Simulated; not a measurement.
Consider a 30-atom cell of (Al,Ga)2O3 started in the corundum structure, site fractions Al 0.833, Ga 0.167, short-range order +0.70 in the first shell of the mixed sites (0 is random, a negative value favours unlike neighbours), space group P-3 at the end, an ordered arrangement that its symmetry holds. Its start:

```xyz
30
Lattice="4.8508 0.0000 0.0000 -2.4254 4.2009 0.0000 0.0000 0.0000 13.2035" Properties=species:S:1:pos:R:3 pbc="T T T"
Al     2.4254     4.2009    11.2561
Al     2.4254     1.4003     2.3784
Al     0.0000     2.8006     6.8677
Ga     2.4254     4.2009     4.7445
Al     2.4254     1.4003     9.0818
Al     0.0000     2.8006     0.2326
Al     2.4254     4.2009     1.9347
Al     2.4254     1.4003     6.4239
Al     0.0000     2.8006    10.7498
Al     2.4254     4.2009     8.5697
Al     2.4254     1.4003    12.9241
Ga     0.0000     2.8006     4.0579
O     -1.4741     2.7466     5.5636
O      3.3698    -0.0015     9.9123
O      0.9420     1.4036     1.0694
O      0.6903     4.1043     5.5636
O      0.7392     1.2833     9.9123
O      3.1699     2.6833     1.0694
O      3.9088     1.3970     7.7329
O      1.4810     2.8021    12.0936
O     -0.9513     4.2550     3.2388
O      1.6865     2.6866     7.7329
O     -0.7418     4.0824    12.0936
O      4.0669     1.2496     3.2388
O      1.6809     0.1173     7.7329
O     -0.7392     1.5173    12.0936
O      1.7351     2.8973     3.2388
O      0.7839     1.5510     5.5636
O      3.1672     2.9191     9.9123
O      3.1643     0.1140     1.0694
```

The mixing enthalpy is taken against the end members in the corundum type (which need not be the stable form of Ga2O3), relaxed in the same cell and mesh.

These are PBE (plane waves to 420 eV, PAW) values and carry that method's errors. Spin–orbit coupling is left out; PBE gaps are too small against experiment. Its k-point mesh 5×5×2, Fermi–Dirac width 0.01 eV.

```json
[
 {"end member": "Al2O3", "weight": "0.833", "volume per atom (Å³)": "8.76", "PBE gap (eV)": "5.85"},
 {"end member": "Ga2O3", "weight": "0.167", "volume per atom (Å³)": "10.05", "PBE gap (eV)": "2.42"}
]
```

Problem. Predict the alloy's volume, bond lengths, mixing enthalpy and gap.

Solution. 
* **volume per atom**: 8.97 Å³
* **Al–O bonds**: 1.937 Å on average, from 1.860 to 2.005 (60)
* **Ga–O bonds**: 2.013 Å on average, from 1.921 to 2.106 (12)
* **mixing enthalpy per site of the mixed sublattice**: 14 meV
* **departure of the mean lattice parameter from Vegard's line**: under 0.15 %, inside the noise of the relaxations
* **PBE gap over the mesh and listed points off it**: 4.84 eV
